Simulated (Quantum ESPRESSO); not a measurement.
**A self-consistent single point of ZnPt₃ (Pm-3m, 4 atoms in the cell) with Quantum ESPRESSO**

Computed with LDA (PZ), GBRV 1.5 ultrasoft (LDA) pseudopotentials (plane waves; Quantum ESPRESSO).

This input was run:

```fortran
&CONTROL
 calculation = 'scf',
 prefix = 'pwscf',
 outdir = './tmp',
 pseudo_dir = './',
 tprnfor = .true.,
 tstress = .true.,
/
&SYSTEM
 ibrav = 1,
 A = 3.9893860000,
 nat = 4,
 ntyp = 2,
 ecutwfc = 50,
 ecutrho = 400,
 occupations = 'smearing',
 smearing = 'cold',
 degauss = 0.0147,
/
&ELECTRONS
 conv_thr = 1.0d-10,
 mixing_beta = 0.5,
/
ATOMIC_SPECIES
Zn    65.3800  zn_lda_v1.uspp.F.UPF
Pt   195.0840  pt_lda_v1.4.uspp.F.UPF
ATOMIC_POSITIONS {crystal}
Zn    0.0000000000    0.0000000000    0.0000000000
Pt    0.5000000000    0.5000000000    0.0000000000
Pt    0.0000000000    0.5000000000    0.5000000000
Pt    0.5000000000    0.0000000000    0.5000000000
K_POINTS {automatic}
8 8 8  0 0 0
```

Output (repeated stretches shortened):

```
     G-vector sticks info
     --------------------
     sticks:   dense  smooth     PW     G-vecs:    dense   smooth      PW
     Sum        1789     885    277                57747    20341    3407

     bravais-lattice index     =            1
     lattice parameter (alat)  =       7.5388  a.u.
     unit-cell volume          =     428.4644 (a.u.)^3
     number of atoms/cell      =            4
     number of atomic types    =            2
     number of electrons       =        68.00
     number of Kohn-Sham states=           41
     kinetic-energy cutoff     =      50.0000  Ry
     charge density cutoff     =     400.0000  Ry
     scf convergence threshold =      1.0E-10
     mixing beta               =       0.5000
     number of iterations used =            8  plain     mixing
     Exchange-correlation=  SLA  PZ   NOGX NOGC
                           (   1   1   0   0   0   0   0)

     crystal axes: (cart. coord. in units of alat)
               a(1) = (   1.000000   0.000000   0.000000 )
               a(2) = (   0.000000   1.000000   0.000000 )
               a(3) = (   0.000000   0.000000   1.000000 )

     reciprocal axes: (cart. coord. in units 2 pi/alat)
               b(1) = (  1.000000  0.000000  0.000000 )
               b(2) = (  0.000000  1.000000  0.000000 )
               b(3) = (  0.000000  0.000000  1.000000 )

     ./zn_lda_v1.uspp.F.UPF
     Pseudo is Ultrasoft, Zval = 20.0
     Using radial grid of  943 points,  6 beta functions with:
     Q(r) pseudized with  8 coefficients,  rinner =    1.100   1.100   1.100
                                                       1.100   1.100

     ./pt_lda_v1.4.uspp.F.UPF
     Pseudo is Ultrasoft + core correction, Zval = 16.0
     Using radial grid of  985 points,  6 beta functions with:
     Q(r) pseudized with  8 coefficients,  rinner =    1.300   1.300   1.300
                                                       1.300   1.300

     atomic species   valence    mass     pseudopotential
     Zn               20.00    65.38000     Zn( 1.00)
     Pt               16.00   195.08400     Pt( 1.00)

     48 Sym. Ops., with inversion, found

   Cartesian axes

     site n.     atom                  positions (alat units)
         1        Zn     tau(   1) = (   0.0000000   0.0000000   0.0000000  )
         2        Pt     tau(   2) = (   0.5000000   0.5000000   0.0000000  )
         3        Pt     tau(   3) = (   0.0000000   0.5000000   0.5000000  )
         4        Pt     tau(   4) = (   0.5000000   0.0000000   0.5000000  )

     number of k points=    35  Marzari-Vanderbilt smearing, width (Ry)=  0.0147
                       cart. coord. in units 2pi/alat
        k(    1) = (   0.0000000   0.0000000   0.0000000), wk =   0.0039062
        k(    2) = (   0.0000000   0.0000000   0.1250000), wk =   0.0234375
        k(    3) = (   0.0000000   0.0000000   0.2500000), wk =   0.0234375
   [... 32 lines left out ...]

     Dense  grid:    57747 G-vectors     FFT dimensions: (  48,  48,  48)

     Smooth grid:    20341 G-vectors     FFT dimensions: (  36,  36,  36)

     Initial potential from superposition of free atoms

     starting charge      66.4999, renormalised to      68.0000

     negative rho (up, down):  5.666E-01 0.000E+00

     Self-consistent Calculation

     iteration #  1     ecut=    50.00 Ry     beta= 0.50
     Davidson diagonalization with overlap
     ethr =  1.00E-02,  avg # of iterations =  2.1

     negative rho (up, down):  5.334E-01 0.000E+00

     total energy              =   -1091.52326036 Ry
     estimated scf accuracy    <       5.06050259 Ry

     iteration #  2     ecut=    50.00 Ry     beta= 0.50
     Davidson diagonalization with overlap
     ethr =  7.44E-03,  avg # of iterations =  2.9

     negative rho (up, down):  5.322E-01 0.000E+00

     total energy              =   -1093.36286422 Ry
     estimated scf accuracy    <       2.68115838 Ry

     iteration #  3     ecut=    50.00 Ry     beta= 0.50
     Davidson diagonalization with overlap
     ethr =  3.94E-03,  avg # of iterations =  2.0

     negative rho (up, down):  5.333E-01 0.000E+00

     total energy              =   -1093.69855463 Ry
     estimated scf accuracy    <       0.11857928 Ry

   [... 8 blocks of this kind left out ...]

     iteration # 12     ecut=    50.00 Ry     beta= 0.50
     Davidson diagonalization with overlap
     ethr =  3.64E-13,  avg # of iterations =  2.1

     negative rho (up, down):  5.302E-01 0.000E+00

     total energy              =   -1093.71713235 Ry
     estimated scf accuracy    <          3.8E-10 Ry

     iteration # 13     ecut=    50.00 Ry     beta= 0.50
     Davidson diagonalization with overlap
     ethr =  3.64E-13,  avg # of iterations =  2.0

     negative rho (up, down):  5.302E-01 0.000E+00

     End of self-consistent calculation

          k = 0.0000 0.0000 0.0000 (  2517 PWs)   bands (ev):

  -106.3882 -61.0172 -61.0172 -61.0172 -34.2431 -34.2431 -34.2431 -34.0553
   -34.0553 -34.0553 -33.9793 -33.9793 -33.9793   8.7900  11.2001  11.2001
    11.3874  11.3874  11.3874  11.9143  13.5035  13.5035  13.5035  14.0550
    14.0550  16.6294  16.6294  16.6294  17.6573  17.6573  18.5128  18.9128
    18.9128  18.9128  19.5658  19.5658  19.5658  24.3605  25.6390  25.6390
    27.9605

          k = 0.0000 0.0000 0.1250 (  2545 PWs)   bands (ev):

  -106.3882 -61.0173 -61.0173 -61.0173 -34.2378 -34.2378 -34.2338 -34.0568
   -34.0568 -34.0556 -33.9897 -33.9833 -33.9833   8.9777  11.2421  11.2488
    11.4090  11.4246  11.4246  12.0327  13.5067  13.5724  13.5724  13.9687
    14.1561  16.4163  16.4163  16.5716  17.4565  17.6511  18.1957  18.1957
    18.3537  18.7086  18.9132  20.4952  20.4952  24.3166  25.5978  26.2882
    28.0440

   [... 33 blocks of this kind left out ...]

     the Fermi energy is    18.2749 ev

!    total energy              =   -1093.71713235 Ry
     estimated scf accuracy    <          5.6E-12 Ry
     smearing contrib. (-TS)   =      -0.00038171 Ry
     internal energy E=F+TS    =   -1093.71675063 Ry

     The total energy is F=E-TS. E is the sum of the following terms:
     one-electron contribution =    -447.74231047 Ry
     hartree contribution      =     272.33447724 Ry
     xc contribution           =    -211.68124509 Ry
     ewald contribution        =    -706.62767232 Ry

     convergence has been achieved in  13 iterations

     negative rho (up, down):  5.302E-01 0.000E+00

     Forces acting on atoms (cartesian axes, Ry/au):

     atom    1 type  1   force =     0.00000000    0.00000000    0.00000000
   [... zero for the other atoms too ...]

     Total force =     0.000000     Total SCF correction =     0.000000

     negative rho (up, down):  5.302E-01 0.000E+00
          total   stress  (Ry/bohr**3)                   (kbar)     P=     -221.88
  -0.00150833   0.00000000   0.00000000         -221.88        0.00        0.00
   0.00000000  -0.00150833   0.00000000            0.00     -221.88        0.00
   0.00000000   0.00000000  -0.00150833            0.00        0.00     -221.88

   JOB DONE.
```

The run converged in 13 iterations.

The starting cell comes from a database of computed structures (which also holds hypothetical and non-ambient phases and stackings), without a prior relaxation at this level. Its lattice was rescaled by a random factor within 2.5 % of one. Spin polarisation is off. With a pressure of about -22 GPa the cell is away from its equilibrium volume at this level.

Cost on one core of a shared machine: roughly 70 s.
